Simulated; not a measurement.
Consider a 16-atom cell of (Pb,Sn)Se started in the rock salt structure, site fractions Pb 0.625, Sn 0.375, short-range order -0.07 in the first shell of the mixed sites (0 is random, a negative value favours unlike neighbours), space group R-3m at the end, an ordered arrangement that its symmetry holds. Its start:

```yaml
crystal:
  lattice:
    - [0.00000, 6.15376, 6.15376]
    - [6.15376, 0.00000, 6.15376]
    - [6.15327, 6.15327, 0.00049]
  atoms:
    - { symbol: Sn, position: [0.00000, 0.00000, 0.00000] }
    - { symbol: Pb, position: [0.00000, 0.00000, 0.50000] }
    - { symbol: Sn, position: [0.00000, 0.50000, 0.00000] }
    - { symbol: Pb, position: [0.00000, 0.50000, 0.50000] }
    - { symbol: Pb, position: [0.50000, 0.00000, 0.00000] }
    - { symbol: Pb, position: [0.50000, 0.00000, 0.50000] }
    - { symbol: Sn, position: [0.50000, 0.50000, 0.00000] }
    - { symbol: Pb, position: [0.50000, 0.50000, 0.50000] }
    - { symbol: Se, position: [0.25000, 0.25211, 0.24789] }
    - { symbol: Se, position: [0.24789, 0.25000, 0.75211] }
    - { symbol: Se, position: [0.25000, 0.75000, 0.24789] }
    - { symbol: Se, position: [0.24899, 0.74899, 0.75304] }
    - { symbol: Se, position: [0.75101, 0.25101, 0.24696] }
    - { symbol: Se, position: [0.75000, 0.25000, 0.75211] }
    - { symbol: Se, position: [0.75211, 0.75000, 0.24789] }
    - { symbol: Se, position: [0.75000, 0.74789, 0.75211] }
```

The mixing enthalpy is taken against the end members in the rock salt type (which need not be the stable form of SnSe), relaxed in the same cell and mesh, with SnSe held in the symmetric form, which may not be a minimum.

Levels used, each named beside its values: PBE (plane waves to 420 eV, PAW); HSE06 (plane waves to 420 eV, PAW). Geometries and values that name no level are of the first. Spin–orbit coupling is left out; with elements this heavy it can move edges by tenths of an eV. Its k-point mesh 4×4×4, Fermi–Dirac width 0.01 eV. HSE06 ran on meshes of its own (3×3×3); its edges and gaps are taken over the mesh and over extra points off it, mostly where PBE has its edges.

```tsv
end member	weight	volume per atom (Å³)
PbSe	0.625	30.12
SnSe	0.375	27.82
```

Q: Predict the alloy's volume, bond lengths, mixing enthalpy and gap.

A: The volume per atom comes out as 29.21 Å³, the Pb–Se bonds is 3.100 Å on average, from 3.080 to 3.113 (30) and the Se–Sn bonds is 3.047 Å on average, from 3.046 to 3.047 (18). The mixing enthalpy per site of the mixed sublattice comes out as 10 meV, the departure of the mean lattice parameter from Vegard's line is under 0.15 %, inside the noise of the relaxations and the PBE gap over the mesh and listed points off it is closed or nearly so. The HSE06 gap (3×3×3 mesh) is 0.31 eV.
